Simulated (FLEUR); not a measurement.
Worked example: self-consistent single point of TaF3 (Pm-3m, 4 atoms in the cell) in FLEUR.

Method: PBEsol, all-electron FLAPW (FLEUR), scalar-relativistic valence in FLEUR.

The change in words: lattice scaled by 0.98. Reference geometry:
```xyz
4
Lattice="4.1666 0.0000 0.0000 0.0000 4.1666 0.0000 0.0000 0.0000 4.1666" Properties=species:S:1:pos:R:3 pbc="T T T"
Ta     0.0000     0.0000     0.0000
F      0.0000     2.0833     0.0000
F      2.0833     0.0000     0.0000
F      0.0000     0.0000     2.0833
```
Moments meant for the start (each program seeds them in its own way; μB, in the order of the atoms Ta F F F): 1.0 0.0 0.0 0.0.

Reference input (self-consistent single point, DFT, PBEsol, all-electron FLAPW (FLEUR), scalar-relativistic valence): Kmax = 4.5 1/bohr; GmaxXC = 13.5 1/bohr; xcFunctional = PBEs; jspins = 2; l_soc = F; mode = gauss; fermiSmearingEnergy = 0.00999582 Htr; mesh (inpgen div1-3) = 9 9 9; inpgen gamma flag = false; Gmax = 13.5 1/bohr; numbands = 0; maxIterBroyd = 15. This run's input differs from it in these lines:

```diff
@@ -3,5 +3,5 @@
 &input film=f /
-7.8738273572 0.0000000000 0.0000000000
-0.0000000000 7.8738273572 0.0000000000
-0.0000000000 0.0000000000 7.8738273572
+7.7163508100 0.0000000000 0.0000000000
+0.0000000000 7.7163508100 0.0000000000
+0.0000000000 0.0000000000 7.7163508100
 1.0
@@ -46,5 +46,5 @@
          <bravaisMatrix>
-            <row-1>    7.8738273571999997     0.0000000000000000     0.0000000000000000</row-1>
-            <row-2>    0.0000000000000000     7.8738273571999997     0.0000000000000000</row-2>
-            <row-3>    0.0000000000000000     0.0000000000000000     7.8738273571999997</row-3>
+            <row-1>    7.7163508099999998     0.0000000000000000     0.0000000000000000</row-1>
+            <row-2>    0.0000000000000000     7.7163508099999998     0.0000000000000000</row-2>
+            <row-3>    0.0000000000000000     0.0000000000000000     7.7163508099999998</row-3>
          </bravaisMatrix>
```

Output (repeated stretches shortened):

```
 Iteration:     1   Distance:      12.01769081 me/bohr^3
 Iteration:     2   Distance:      10.58597363 me/bohr^3
 Iteration:     3   Distance:       6.04263528 me/bohr^3
 Iteration:     4   Distance:       3.55778170 me/bohr^3
 Iteration:     5   Distance:       1.91842164 me/bohr^3
   [... 26 lines left out ...]
 Iteration:    32   Distance:       0.00001028 me/bohr^3
 Iteration:    33   Distance:       0.00001038 me/bohr^3
 Iteration:    34   Distance:       0.00001036 me/bohr^3
 Iteration:    35   Distance:       0.00000633 me/bohr^3
 Run finished successfully
 Stop message:
   Structural relaxation: Done

[file out, last iteration]
             iter=     36
[...]
          total density-effective poten   -2.7558208905E+04
          total charge density-energy d   -3.4315607158E+02
 Updated energy parameters for spin:           1
 Updated energy parameters for spin:           2
[...]
 fermi energy and band-weighting factors:

[...]
FERMIE:
          first approx. to ef    (T=0)  :   0.239713 htr   (energy of the highest occ. eigenvalue)
          number of occ. states  (T=0)  :       1705
          first approx. to seigv (T=0)  : -25.353178 htr
          sum of weights of occ. states :  48.008230
          sum of semicore charge        :   0.000000 e
          fermi energy=   0.23794 har   work function=  -6.47474 ev
   [... lines left out ...]
          total moment                 =     0.00000
 Direct bandgap for spin            1 :    2.2280537162464864E-003  Htr
 Direct bandgap for spin            2 :    2.2280534321146572E-003  Htr
   [... lines left out ...]
Orbital  moments |                   Global Frame                     |                    Local Frame
Atom      |m|    | mx        my        mz        alpha     beta       | mx        my        mz        alpha     beta
     1  0.000000 |  0.000000  0.000000  0.000000  0.000000  0.000000  |  0.000000  0.000000  0.000000  0.000000  0.000000
```

The run converged in 35 iterations. FLEUR gives forces in its relaxation mode, with a further iteration, so its stop message speaks of a relaxation. Against the reference run the total energy goes up by 19.3 meV/atom and the size of the net moment goes from 0.50 to 0.00 μB/atom.

The starting cell comes from a database of computed structures (which also holds hypothetical and non-ambient phases and stackings), without a prior relaxation at this level. For this run, on top of that: lattice scaled by 0.98. Spin-orbit coupling is off. The starting moments vanished: the run ended non-magnetic, while the reference run ended ferromagnetic. The energy difference therefore mixes the compression with the change of magnetic state. It is also a difference of internal energies: with Gaussian smearing FLEUR leaves out the entropy term, and at this wide smearing (0.01 Htr) that term can matter on the scale of the difference. Wide smearing can also weaken moments. Only one set of starting moments was tried, so a magnetic state may lie lower in the compressed cell too, and the loss of the moment can't be put down to the compression alone. Values depend on the basis (sphere radii, cutoffs, local orbitals), which need not be converged. The log's line on a gap gives a spacing of levels on this mesh, which the program prints for metals too.

Cost on one core of a shared machine: roughly 10 min.
